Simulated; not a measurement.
Starting structure for a constructed model of the (111) surface of fcc Cu, p(2x2) layer of Te, one a cell, on the site that continues the host's stacking (bottom of the slab: a bare face, its two planes held).

```yaml
crystal:
  lattice:
    - [5.13360, 0.00000, 0.00000]
    - [-2.56680, 4.44582, 0.00000]
    - [0.00000, 0.00000, 29.00000]
  atoms:
    - { symbol: Cu, position: [0.16667, 0.83333, 0.27796] }
    - { symbol: Cu, position: [0.16667, 0.33333, 0.27796] }
    - { symbol: Cu, position: [0.66667, 0.83333, 0.27796] }
    - { symbol: Cu, position: [0.66667, 0.33333, 0.27796] }
    - { symbol: Cu, position: [0.33333, 0.66667, 0.35023] }
    - { symbol: Cu, position: [0.33333, 0.16667, 0.35023] }
    - { symbol: Cu, position: [0.83333, 0.66667, 0.35023] }
    - { symbol: Cu, position: [0.83333, 0.16667, 0.35023] }
    - { symbol: Cu, position: [0.50000, 0.50000, 0.42250] }
    - { symbol: Cu, position: [0.50000, 0.00000, 0.42250] }
    - { symbol: Cu, position: [0.00000, 0.50000, 0.42250] }
    - { symbol: Cu, position: [0.00000, 0.00000, 0.42250] }
    - { symbol: Cu, position: [0.66667, 0.33333, 0.49477] }
    - { symbol: Cu, position: [0.66667, 0.83333, 0.49477] }
    - { symbol: Cu, position: [0.16667, 0.33333, 0.49477] }
    - { symbol: Cu, position: [0.16667, 0.83333, 0.49477] }
    - { symbol: Cu, position: [0.83333, 0.16667, 0.56704] }
    - { symbol: Cu, position: [0.83333, 0.66667, 0.56704] }
    - { symbol: Cu, position: [0.33333, 0.16667, 0.56704] }
    - { symbol: Cu, position: [0.33333, 0.66667, 0.56704] }
    - { symbol: Cu, position: [0.00000, 0.00000, 0.63930] }
    - { symbol: Cu, position: [0.00000, 0.50000, 0.63930] }
    - { symbol: Cu, position: [0.50000, 0.00000, 0.63930] }
    - { symbol: Cu, position: [0.50000, 0.50000, 0.63930] }
    - { symbol: Te, position: [0.16667, 0.83333, 0.72204] }
```

Method: PBE (plane waves to 420 eV, PAW).

Set-up: 25 atoms, 12.9 Å thick at the start with caps and adatoms (thin: gaps and levels are the slab's own); mesh 9x9x1; 0.1 eV smearing; dipole correction on; 8 atoms held, the rest relaxed; start symmetry kept, larger cells not searched; no spin, no spin-orbit, no U. Held atoms (counted from 1): 1, 2, 3, 4, 5, 6, 7, 8.

Problem. Which atoms move most when this structure relaxes, how far, and what energy is gained?

Solution. the energy falls by 0.48 eV. It is one candidate, not shown to be the stable structure of the face. Moves over a fifth of the largest (Å, atoms counted from 1):

| atom | Δx | Δy | Δz |
|---|---|---|---|
| Te25 | 0.00 | 0.00 | -0.40 |

Path of the relaxation:

| step | E − E_final (eV) | largest force component (eV/Å) |
|---|---|---|
| 1 | 0.483 | 2.202 |
| 2 | 0.108 | 1.149 |
| 3 | 0.031 | 0.666 |
| 4 | 0.002 | 0.083 |
| 5 | 0.000 | 0.025 |
| 6 | 0.000 | 0.017 |
